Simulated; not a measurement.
System: chalcopyrite LiInTe2. Method: BLYP (plane waves, PAW).

Numerical settings: plane-wave cutoff 520 eV, 8×8×8 k mesh, Fermi–Dirac smearing 0.01 eV, scalar-relativistic PAW data made under PBE.

Equation-of-state points:

```tsv
V (Å³/atom)	E − E_lowest (meV/atom)
34.787	4.01
35.512	0.97
36.237	0.00
36.961	0.88
37.686	3.40
```

Task: Fit the third-order Birch–Murnaghan equation and give B0 and B′.

Result: V0 = 36.242 Å³/atom, B0 = 20.4 GPa, B′ = 4.6 (fit to the energies at full precision).

Shape and atoms are relaxed at each volume.

Note: the cell is over a tenth larger than the published one: the level's own overestimate first of all, though another phase or state, or a fault of the published cell, is possible; the bulk modulus comes from volumes at which shape and atoms were relaxed.

Spin–orbit coupling is not included.

The computed numbers hold no vibrational or temperature effects.

Cost on a shared machine: about 40 core-minutes (a rough figure).
